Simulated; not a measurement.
## Thermal expansion of Si2Ni (Fm-3m, relaxed from the fluorite type)

Method: quasi-harmonic lattice dynamics, DFT at the PBEsol level; phonon mesh 3×3×3, k mesh 12×12×12.

```csv
T (K),α_L (10⁻⁶/K),C_P (J/mol/K),bulk modulus B_T (GPa),γ
50,0.9,7.3,156,1.43
100,4.0,27.0,156,1.64
150,6.8,44.3,155,1.71
200,8.7,55.2,154,1.74
250,9.8,61.9,153,1.75
300,10.5,66.2,152,1.76
350,11.1,69.2,151,1.76
400,11.5,71.3,149,1.76
450,11.8,73.0,148,1.76
500,12.0,74.3,147,1.77
550,12.2,75.4,146,1.77
600,12.4,76.3,144,1.77
650,12.6,77.1,143,1.77
700,12.8,77.9,142,1.77
750,12.9,78.6,141,1.77
800,13.1,79.2,139,1.77
850,13.2,79.8,138,1.77
900,13.4,80.4,137,1.77
950,13.5,81.0,136,1.77
1000,13.7,81.5,134,1.77
```

- conventional lattice constants at 300 K: a = 5.410 Å
- entropy at 300 K: 67.3 J/(mol K)
- adiabatic bulk modulus at 300 K: 154 GPa
- bulk modulus without vibrations: 159 GPa
- zero-point volume expansion: 0.73 %

Zero-point expansion is included. Terms beyond the volume dependence of harmonic modes are not.

Whether this phase is the stable one at each condition was not tested.

The PAW data sets were generated under PBE and serve the other functionals too.
